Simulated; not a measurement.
```
CELL_PARAMETERS angstrom
     -2.88388    -1.66322    -4.71347
     -2.86839     4.96354    -0.00023
      5.61666     3.23983    -4.59064
ATOMIC_POSITIONS crystal
  La 0.43099 0.49824 0.96198
  Ce 0.95946 0.01608 0.46577
  La 0.42749 0.49688 0.46001
  Ce 0.95663 0.99416 0.97790
  W  0.93683 0.50449 0.70847
  Ta 0.42748 0.99412 0.20571
  Ta 0.91523 0.49632 0.20816
  W  0.44381 0.00199 0.70567
  N  0.17902 0.28230 0.16479
  N  0.67974 0.78579 0.66264
  N  0.88872 0.42237 0.45731
  N  0.37124 0.93404 0.94423
  N  0.09159 0.80332 0.23334
  N  0.61305 0.27610 0.72823
  N  0.88878 0.58290 0.94528
  N  0.36776 0.06232 0.45726
  N  0.59949 0.70216 0.22682
  N  0.10369 0.22077 0.73600
  N  0.69367 0.20454 0.15803
  N  0.17180 0.72111 0.66563
```

Methods: PBE (plane waves to 420 eV, PAW); PBE with spin-orbit coupling (plane waves to 420 eV, PAW); HSE06 (plane waves to 420 eV, PAW). Geometries and values that name no level are of the first. Values not marked SOC have no spin–orbit coupling; the runs are not spin-polarised; cerium has no Hubbard term. Its k-point mesh 4×4×3, Fermi–Dirac width 0.01 eV. HSE06 ran on meshes of its own (3×3×2); its edges and gaps are taken over the mesh and over extra points off it, mostly where PBE has its edges.

Problem. Give the composition and order of this alloy cell, and its volume, bond lengths and gap.

Solution. A 20-atom cell of (La,Ce)(W,Ta)N3 started in the polar rhombohedral perovskite structure, site fractions La 0.500, Ce 0.500, W 0.500, Ta 0.500, first-shell short-range order -0.33 on the La/Ce sites and +0.33 on the W/Ta sites (0 is random, a negative value favours unlike neighbours, a positive one like neighbours), space group P1 at the end.
The volume per atom comes out as 13.14 Å³. The La–N bonds is 2.874 Å on average, from 2.409 to 3.303 (23). The Ce–N bonds comes out as 2.766 Å on average, from 2.339 to 3.342 (20). The N–W bonds is 2.057 Å on average, from 1.859 to 2.341 (12) and the N–Ta bonds is 2.093 Å on average, from 1.953 to 2.237 (12). The check of the structure type is not passed: over a tenth of the atoms count other neighbours than the ideal type within 1.2 times their shortest bond (scaled by covalent radii), so no mixing enthalpy is given. The PBE gap over the mesh and listed points off it is 0.87 eV and the HSE06 gap (3×3×2 mesh) is 1.76 eV. The PBE+SOC gap over the mesh and listed points off it comes out as 0.80 eV.
